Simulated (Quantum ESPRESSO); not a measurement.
**Input and output of a self-consistent single point for Sc (P6_3/mmc, 2 atoms in the cell) (Quantum ESPRESSO)**

Method: PBE, SSSP 1.1.2 efficiency (PBE) pseudopotentials (plane waves; Quantum ESPRESSO 7.5).

This input was run:

```fortran
&CONTROL
   calculation = 'scf'
   prefix = 'run'
   outdir = './tmp/'
   pseudo_dir = './'
   tprnfor = .true.
   tstress = .true.
/
&SYSTEM
   ibrav = 0
   nat = 2
   ntyp = 1
   ecutwfc = 60
   occupations = 'smearing'
   smearing = 'fd'
   degauss = 0.0073499
/
&ELECTRONS
   conv_thr = 1.0e-11
/
ATOMIC_SPECIES
Sc    44.9559  Sc_ONCV_PBE-1.0.oncvpsp.upf
ATOMIC_POSITIONS {crystal}
Sc    0.3333333333    0.6666666667    0.2500000000
Sc    0.6666666667    0.3333333333    0.7500000000
K_POINTS {automatic}
9 9 5  0 0 0
CELL_PARAMETERS {angstrom}
   1.6599650812    -2.8751438594     0.0000000000
   1.6599650812     2.8751438594     0.0000000000
   0.0000000000     0.0000000000     5.2858100000
```

Log, with long lists cut:

```
     Message from routine setup:
     using ibrav=0 with symmetry is DISCOURAGED, use correct ibrav instead
     G-vector sticks info
     --------------------
     sticks:   dense  smooth     PW     G-vecs:    dense   smooth      PW
     Sum         649     649    199                21385    21385    3489

     bravais-lattice index     =            0
     lattice parameter (alat)  =       6.2738  a.u.
     unit-cell volume          =     340.4840 (a.u.)^3
     number of atoms/cell      =            2
     number of atomic types    =            1
     number of electrons       =        22.00
     number of Kohn-Sham states=           15
     kinetic-energy cutoff     =      60.0000  Ry
     charge density cutoff     =     240.0000  Ry
     scf convergence threshold =      1.0E-11
     mixing beta               =       0.7000
     number of iterations used =            8  plain     mixing
     Exchange-correlation= PBE
                           (   1   4   3   4   0   0   0)

     crystal axes: (cart. coord. in units of alat)
               a(1) = (   0.500000  -0.866025   0.000000 )
               a(2) = (   0.500000   0.866025   0.000000 )
               a(3) = (   0.000000   0.000000   1.592145 )

     reciprocal axes: (cart. coord. in units 2 pi/alat)
               b(1) = (  1.000000 -0.577350  0.000000 )
               b(2) = (  1.000000  0.577350 -0.000000 )
               b(3) = ( -0.000000  0.000000  0.628084 )

     ./Sc_ONCV_PBE-1.0.oncvpsp.upf
     Pseudo is Norm-conserving, Zval = 11.0
     Using radial grid of 1662 points,  6 beta functions with:

     atomic species   valence    mass     pseudopotential
     Sc               11.00    44.95590     Sc( 1.00)

     24 Sym. Ops., with inversion, found (12 have fractional translation)

   Cartesian axes

     site n.     atom                  positions (alat units)
         1        Sc     tau(   1) = (   0.5000000   0.2886751   0.3980362  )
         2        Sc     tau(   2) = (   0.5000000  -0.2886751   1.1941087  )

     number of k points=    36  Fermi-Dirac smearing, width (Ry)=  0.0073
                       cart. coord. in units 2pi/alat
        k(    1) = (   0.0000000   0.0000000   0.0000000), wk =   0.0049383
        k(    2) = (   0.0000000   0.0000000   0.1256167), wk =   0.0098765
        k(    3) = (   0.0000000   0.0000000   0.2512334), wk =   0.0098765
   [... 33 lines left out ...]

     Dense  grid:    21385 G-vectors     FFT dimensions: (  32,  32,  50)

     Initial potential from superposition of free atoms

     starting charge      21.9947, renormalised to      22.0000

     Self-consistent Calculation

     iteration #  1     ecut=    60.00 Ry     beta= 0.70
     Davidson diagonalization with overlap
     ethr =  1.00E-02,  avg # of iterations =  2.8

     Threshold (ethr) on eigenvalues was too large:
     Diagonalizing with lowered threshold

     Davidson diagonalization with overlap
     ethr =  3.64E-05,  avg # of iterations =  5.3

     total energy              =    -183.72769050 Ry
     estimated scf accuracy    <       0.02359280 Ry

     iteration #  2     ecut=    60.00 Ry     beta= 0.70
     Davidson diagonalization with overlap
     ethr =  1.07E-04,  avg # of iterations =  2.8

     total energy              =    -183.73371816 Ry
     estimated scf accuracy    <       0.00256886 Ry

     iteration #  3     ecut=    60.00 Ry     beta= 0.70
     Davidson diagonalization with overlap
     ethr =  1.17E-05,  avg # of iterations =  2.1

     total energy              =    -183.73415840 Ry
     estimated scf accuracy    <       0.00006695 Ry

   [... 5 blocks of this kind left out ...]

     iteration #  9     ecut=    60.00 Ry     beta= 0.70
     Davidson diagonalization with overlap
     ethr =  4.88E-12,  avg # of iterations =  3.0

     total energy              =    -183.73419549 Ry
     estimated scf accuracy    <          1.2E-10 Ry

     iteration # 10     ecut=    60.00 Ry     beta= 0.70
     Davidson diagonalization with overlap
     ethr =  5.45E-13,  avg # of iterations =  5.1

     End of self-consistent calculation

          k = 0.0000 0.0000 0.0000 (  2683 PWs)   bands (ev):

   -40.3215 -40.2628 -19.1124 -18.7960 -18.7960 -18.7410 -18.7410 -18.7295
     4.1018   7.5433   9.5867  10.7683  10.7684  10.8826  11.1716

          k = 0.0000 0.0000 0.1256 (  2689 PWs)   bands (ev):

   -40.3159 -40.2684 -19.0769 -18.7908 -18.7908 -18.7672 -18.7463 -18.7463
     4.3566   7.1226   9.5954  10.6852  10.6852  10.7184  11.0406

   [... 34 blocks of this kind left out ...]

     the Fermi energy is     9.1875 ev

!    total energy              =    -183.73419549 Ry
     estimated scf accuracy    <          1.8E-12 Ry
     smearing contrib. (-TS)   =      -0.00952825 Ry
     internal energy E=F+TS    =    -183.72466724 Ry

     The total energy is F=E-TS. E is the sum of the following terms:
     one-electron contribution =     -73.63869537 Ry
     hartree contribution      =      39.73178320 Ry
     xc contribution           =     -23.72041109 Ry
     ewald contribution        =    -126.09734397 Ry

     convergence has been achieved in  10 iterations

     Forces acting on atoms (cartesian axes, Ry/au):

     atom    1 type  1   force =     0.00000000   -0.00000000    0.00000000
     atom    2 type  1   force =     0.00000000    0.00000000    0.00000000

     Total force =     0.000000     Total SCF correction =     0.000000

          total   stress  (Ry/bohr**3)                   (kbar)     P=       -9.38
  -0.00003664   0.00000000   0.00000000           -5.39        0.00        0.00
   0.00000000  -0.00003664   0.00000000            0.00       -5.39        0.00
   0.00000000   0.00000000  -0.00011804            0.00        0.00      -17.36

   JOB DONE.
```

The run converged in 10 iterations.

The starting cell has typed, rounded lattice constants, without a prior relaxation at this level. Its lattice was rescaled by up to half a per cent.
